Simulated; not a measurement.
Base system: Bi2Se3 in the Bi2Te3 type structure (space group R-3m, No. 166).

```xyz
5
Lattice="2.0722 1.1964 9.4827 -2.0722 1.1964 9.4827 0.0000 -2.3927 9.4827" Properties=species:S:1:pos:R:3 pbc="T T T"
Bi     0.0000     0.0000    11.4041
Bi     0.0000     0.0000    17.0439
Se     0.0000     0.0000     0.0000
Se     0.0000     0.0000     5.9889
Se     0.0000     0.0000    22.4591
```

The other end (x = 1) is Bi₂Te₃ (space group R-3m, No. 166): 33.65 Å³/atom, gap 0.26 eV.

Calculations: plane-wave PAW DFT at the PBE-D3(BJ) level (unnamed code 420 eV), scalar-relativistic without spin-orbit coupling.

Te replaces a fraction x of Se; each row is one arrangement (x, atoms in the cell, starting space group or random), fully relaxed.

One change was made to it. Results:

```tsv
quantity	base	after
deviation of the volume from the linear (Vegard-type) interpolation	–	+0.2 %
gap character (in this cell's own zone, which can be folded)	direct at Γ	direct at Γ
```

Q: Name the change that was made.
(A) x(Te) = 0.333, 5 atoms, R-3m
(B) x(Te) = 0.667, 10 atoms, P2/m
(C) x(Te) = 0.167, 10 atoms, R3m

A: B, x(Te) = 0.667, 10 atoms, P2/m. For comparison, the deviation of the volume from the linear in the other runs: x(Te) = 0.167, 10 atoms, R3m gives -0.3 %; x(Te) = 0.333, 5 atoms, R-3m gives -0.3 %.

These are small ordered cells, not random alloys; other orderings at the same x differ. With Bi and Te present, leaving out spin-orbit coupling can change the band edges. No phonon test of stability was made. The zero or small gap of Bi2Se3, Bi2Te3 and Bi4TeSe5 can change with the level of theory. Labels are those of the standard path for the cell's own space group.
